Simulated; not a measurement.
Input for a flat layer of composition BAs (2 atoms a cell), a constructed model, named by its composition alone, at the in-plane lattice given, and its output, shortened (many SCF lines, notices, the band table and the forces are left out).

Input:
```yaml
crystal:
  lattice:
    - [3.37749907, 0.0, 0.0]
    - [-1.68874954, 2.925, 0.0]
    - [0.0, 0.0, 17.0]
  atoms:
    - { symbol: B, position: [0.33333333, 0.66666667, 0.47058824] }
    - { symbol: As, position: [0.66666667, 0.33333333, 0.47058824] }
basis:
  ecutwfc: 420
  ecutrho_ratio: 4
  xc_grid: 2
  fft_grid_basis: typed
kpoints:
  mp_grid: { grid: [9, 9, 1] }
hamiltonian:
  xc: pbe
  dispersion: d3bj
  pseudopotentials: { kind: paw }
scf:
  n_extra_bands: 8
  occupations: { method: fermi_dirac, width: 0.025 }
efield:
  axis: 3
  dipole_correction: true
relax:
  f_tol: 0.03
  max_steps: 120
  adjacent_minimum: "off"
output:
  forces: true
  dos: { e_range: [-8.0, 4.0], de: 0.1, projected: true }
  write_density: true
  volumetric_format: npy
  bader: true
  band_densities:
    - { e_range: [-1.5, 0.0] }
    - { e_range: [0.0, 1.5] }
```

```
Relaxation: its limit of steps is 120 (relax.max_steps)
Pseudopotentials: kind: paw
Pseudopotential: B, paw, valence charge 3
Pseudopotential: As, paw, valence charge 15
Functional definition: PBE
Crystal: 2 atoms, lattice volume = 167.946 Å³
Basis set: ecut = 420 eV, 3285 PW (Γ), exchange–correlation on 48×48×240 points (8 copies of the dense FFT grid, shifted against one another)
Bands: 17, of which v1, the nominal top of the filled ones, is band 9 counted from 1 (8 counted from 0)
Symmetry: 6 space group operations
k-points: 12 of 81 (time reversal used)
Initial density: superposition of atomic densities (neutral atoms: chi_scale 0, normalization atom), corrected by the library's trained network
Initial wavefunctions: pseudopotential atomic-orbital guess
Eigensolver: davidson
Functional: x = pbe(κ = 0.804, μ = 0.2195149727645171), c = pbe(β = 0.06672455060314922)
SCF iter   1: F=—  HF=-5011.601196 eV  |F-HF|=—  |Δ(HF+E_count)|=         —  Δρ=1.21e-3  dr2=2.28e-3  ethr=1.77e-3  p=-0.000 e·Å  D=-1.46e-8 V/Å  ΔV_dip=0.00 eV  dr2_dipole=2.89e-9  V_vac-E_F(+/−)=4.54/4.54 eV  ⟨swp⟩=6.3  Hψ=1185  notcnv=0  defer=1
all-band conjugate gradients solve this SCF's bands
preconditioner: auto → none
SCF iter   2: F=—  HF=-5011.603419 eV  |F-HF|=—  |Δ(HF+E_count)|=   2.22e-3  Δρ=4.28e-4  dr2=2.49e-4  ethr=1.27e-5  p=0.000 e·Å  D=3.94e-5 V/Å  ΔV_dip=-0.00 eV  dr2_dipole=1.38e-8  V_vac-E_F(+/−)=4.52/4.52 eV  ⟨swp⟩=3.5  Hψ=465  notcnv=0  defer=26
SCF iter   3: F=—  HF=-5011.604041 eV  |F-HF|=—  |Δ(HF+E_count)|=   6.22e-4  Δρ=2.13e-4  dr2=5.73e-5  ethr=1.38e-6  p=-0.000 e·Å  D=-5.06e-5 V/Å  ΔV_dip=0.00 eV  dr2_dipole=1.68e-8  V_vac-E_F(+/−)=4.53/4.52 eV  ⟨swp⟩=2.3  Hψ=301  notcnv=0  defer=26
SCF iter   4: F=—  HF=-5011.604200 eV  |F-HF|=—  |Δ(HF+E_count)|=   1.59e-4  Δρ=2.20e-5  dr2=1.21e-6  ethr=1.25e-7  p=0.000 e·Å  D=1.33e-4 V/Å  ΔV_dip=-0.00 eV  dr2_dipole=1.23e-7  V_vac-E_F(+/−)=4.52/4.52 eV  ⟨swp⟩=6.6  Hψ=980  notcnv=0
SCF iter   5: F=-5011.604199 eV  HF=-5011.604200 eV  |F-HF|=1.59e-6  |Δ(HF+E_count)|=   1.41e-7  Δρ=1.50e-5  dr2=1.54e-6  ethr=6.75e-9  p=-0.000 e·Å  D=-1.85e-4 V/Å  ΔV_dip=0.00 eV  dr2_dipole=2.46e-7  V_vac-E_F(+/−)=4.52/4.52 eV  ⟨swp⟩=2.0  Hψ=292  notcnv=0
SCF iter   6: F=-5011.604200 eV  HF=-5011.604200 eV  |F-HF|=3.25e-7  |Δ(HF+E_count)|=   2.27e-7  Δρ=5.90e-6  dr2=2.73e-7  ethr=6.75e-9  p=0.000 e·Å  D=8.04e-5 V/Å  ΔV_dip=-0.00 eV  dr2_dipole=4.63e-8  V_vac-E_F(+/−)=4.52/4.52 eV  ⟨swp⟩=3.6  Hψ=770  notcnv=0
SCF 1 converged in 6 iterations: F = -5011.604200 eV  dr2 = 2.73e-7
relax step   1: F+E_penalty+E_count = -5011.60419961 eV  Δ(F+E_penalty+E_count) = +0.000e0 eV  Δτ_max = 0.0000 Å  (6 SCF iters, dr2 threshold 2.25e-5 eV, accepted)
Initial density: handed on by an earlier stage of this run
Initial wavefunctions: those handed on with the density
preconditioner: auto → none
SCF 2 converged in 3 iterations: F = -5011.604200 eV  dr2 = 1.50e-9
relax step   2: F+E_penalty+E_count = -5011.60419985 eV  Δ(F+E_penalty+E_count) = -2.410e-7 eV  Δτ_max = 0.0000 Å  (3 SCF iters, accepted)
the relaxation is at rest under the 6 symmetry operations that the run kept from its start: a minimum is not shown …
SCF converged after 3 iterations
Stability not checked (too_few_readings)
Free energy (F): -5011.604200 eV
Harris-Foulkes:  -5011.604200 eV  (|F-HF|=3.19e-9)
Internal energy: -5011.604200 eV  (E = F + TS)
E sigma→0 (E₀):  -5011.604200 eV
Entropy (-TS):   -0.000000 eV (-0.000 meV/atom)
Fermi energy:    -1.977110 eV
Dipole field:    D = -0.000012 V/Å  (p = -0.000011 e·Å, saw-weighted, corrected)
Levels:          The Fermi level and band energies are counted from a zero that moves with the ramp; work functions are not
--- Per-component energies (eV) ---
  E_band       = -445.888653
  E_kinetic    = 149.490702
  E_local      = -8519.004243  (includes V_loc(G=0)·N_el)
  E_nonlocal   = -657.560652
  E_hartree    = 4234.665645
  E_xc         = -109.774695
  E_vxc        = -115.327887  (∫ρ·V_xc dr)
  E_paw        = -1915.164209  (= ΣΔE_a)
  E_vpaw       = 227.182474  (= ΣTr[D̂ρ^β])
  E_aug_tail   = 0.000004  (compensation charges beyond the density's cutoff)
  E_efield     = 0.000000  (sawtooth field / dipole correction)
  E_vefield    = 0.000000  (∫n·V_field dr)
  E_ewald      = 1806.005678
  E_disp       = -0.262430  (pairwise vdW)
  E_smearing   = -0.000000  (= −TS)
  E_closure    = -0.000000  (closes the sum)
  Σ components = -5011.604200   (vs F -5011.604200, Δ=0.00e0)
  [band-id]    e_kinetic+e_local+e_nonlocal+2·e_hartree+e_vxc+e_vpaw+e_augmentation_tail+e_vefield = -445.888311   (vs E_band -445.888653, Δ=3.41e-4)
--- Relaxed structure (2 steps of the walk, 2 accepted, 0 SCFs on fresh bases) ---
  F+E_penalty+E_count = -5011.60419985 eV
  atoms:
    - { symbol: B, position: [0.33333333333333337, 0.6666666666666666, 0.47058824] }
    - { symbol: As, position: [0.6666666666666666, 0.33333333333333337, 0.47058824] }
--- Bader charges: 2 sites ---
  site symbol  charge [e]  shift [e]
     0      B      0.2609     0.0199
     1     As     -0.2609     0.0199
  estimated error of the sums over rays = 4.3e-4 e
--- Band densities, each state counted as filled ---
  window                                       electrons  max residual (eV)  cut levels
  e_range: [-1.5, 0]                            0.493827             1.3e-6           0
  e_range: [0, 1.5]                             0.641975             3.7e-4           0
```
